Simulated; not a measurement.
Cell of (GaAs)6/(AlAs)6 wurtzite (0001) superlattice on GaAs (GaAs and AlAs held in this type, which need not be the stable form), with its geometry taken from a PBE run:

```
CELL_PARAMETERS angstrom
      4.04958     0.00000     0.00000
     -2.02479     3.50704     0.00000
      0.00000     0.00000    39.93004
ATOMIC_POSITIONS crystal
  Ga 0.33333 0.66667 0.00039
  As 0.33333 0.66667 0.06287
  Ga 0.66667 0.33333 0.08387
  As 0.66667 0.33333 0.14641
  Ga 0.33333 0.66667 0.16744
  As 0.33333 0.66667 0.22998
  Ga 0.66667 0.33333 0.25100
  As 0.66667 0.33333 0.31354
  Ga 0.33333 0.66667 0.33456
  As 0.33333 0.66667 0.39709
  Ga 0.66667 0.33333 0.41816
  As 0.66667 0.33333 0.48069
  Al 0.33333 0.66667 0.50131
  As 0.33333 0.66667 0.56367
  Al 0.66667 0.33333 0.58446
  As 0.66667 0.33333 0.64678
  Al 0.33333 0.66667 0.66756
  As 0.33333 0.66667 0.72987
  Al 0.66667 0.33333 0.75066
  As 0.66667 0.33333 0.81297
  Al 0.33333 0.66667 0.83377
  As 0.33333 0.66667 0.89609
  Al 0.66667 0.33333 0.91682
  As 0.66667 0.33333 0.97920
```

Calculation: HSE06 with spin-orbit coupling (plane waves to 420 eV, PAW).  Its k-point mesh 6×6×1, Fermi–Dirac width 0.01 eV. HSE06 ran on meshes of its own (6×6×1); its edges and gaps are taken over the mesh and over extra points off it, mostly where PBE has its edges.

**Question.** Give the plane-averaged electrostatic potential energy of an electron along the normal (the smooth PAW potential), about its mean over the cell.

**Answer.** (z (Å), V (eV)): (0.000, -3.69); (0.444, -0.72); (0.887, 2.83); (1.331, 4.17); (1.775, 1.69); (2.218, 0.06); (2.662, -2.15); (3.106, -4.76); (3.549, -2.22); (3.993, 0.90); (4.437, 3.93); (4.880, 3.46); (5.324, 0.44); (5.768, -0.44); (6.211, -3.96); (6.655, -3.88); (7.099, -0.87); (7.542, 2.69); (7.986, 4.17); (8.430, 1.82); (8.873, 0.07); (9.317, -2.00); (9.761, -4.78); (10.352, -1.42); (10.796, 2.00); (11.240, 4.15); (11.683, 2.50); (12.127, 0.14); (12.571, -1.30); (13.014, -4.65); (13.458, -2.95); (13.902, 0.05); (14.345, 3.50); (14.789, 3.91); (15.233, 0.88); (15.676, -0.11); (16.120, -3.18); (16.564, -4.50); (17.007, -1.56); (17.451, 1.81); (17.895, 4.11); (18.338, 2.62); (18.782, 0.07); (19.226, -1.28); (19.669, -4.05); (20.113, -2.23); (20.557, 0.02); (21.000, 3.22); (21.444, 3.82); (21.888, 0.85); (22.331, -0.25); (22.775, -3.07); (23.219, -3.58); (23.662, -1.02); (24.106, 1.74); (24.550, 3.97); (24.993, 2.44); (25.437, 0.08); (25.881, -1.41); (26.324, -4.07); (26.768, -2.06); (27.212, 0.15); (27.655, 3.32); (28.099, 3.77); (28.543, 0.76); (28.986, -0.28); (29.430, -3.18); (30.021, -2.48); (30.465, -0.23); (30.909, 2.97); (31.352, 3.95); (31.796, 1.16); (32.240, -0.13); (32.683, -2.70); (33.127, -3.78); (33.571, -1.19); (34.014, 1.39); (34.458, 3.91); (34.902, 2.83); (35.345, 0.17); (35.789, -1.07); (36.233, -3.97); (36.676, -2.34); (37.120, -0.09); (37.564, 3.11); (38.007, 3.95); (38.451, 1.11); (38.895, 0.01); (39.338, -2.88); (39.782, -4.53)
